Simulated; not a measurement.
**A computed series for ZnGeP2: response to strain**

Take ZnGeP2 in the chalcopyrite structure (space group I-42d, No. 122; a = 5.424 Å, c = 10.710 Å) as the base. Axes: x, y, z lie along a, b, c of the conventional cell.

Strains are applied to the cell and any free atomic positions relax.

Computed with PBEsol, PAW, 420 eV (no spin-orbit coupling).

Notes on the quantities. energy relative to the base: free energy F.

| variant | energy relative to the base | gap character | band gap | smallest direct gap | shortest interatomic distance |
|---|---|---|---|---|---|
| base | 0 meV/atom | indirect, Γ → M–S (33 % along) | 1.07 eV | 1.24 eV | 2.334 Å |
| uniaxial strain ε_zz = −3.00 % | +7.4 meV/atom | indirect, Γ → k = (0.111, 0.111, -0.111) in the run's primitive reciprocal basis | 0.90 eV | 0.94 eV | 2.311 Å |
| uniaxial strain ε_zz = −2.25 % | +4.1 meV/atom | indirect, Γ → k = (0.111, 0.111, -0.111) in the run's primitive reciprocal basis | 0.98 eV | 1.01 eV | 2.316 Å |
| uniaxial strain ε_zz = −1.50 % | +1.8 meV/atom | – | 1.02 eV | 1.09 eV | 2.322 Å |
| uniaxial strain ε_zz = −0.75 % | +0.4 meV/atom | indirect, Γ → M–S (33 % along) | 1.04 eV | 1.17 eV | 2.328 Å |

Stability against distortions was not tested.
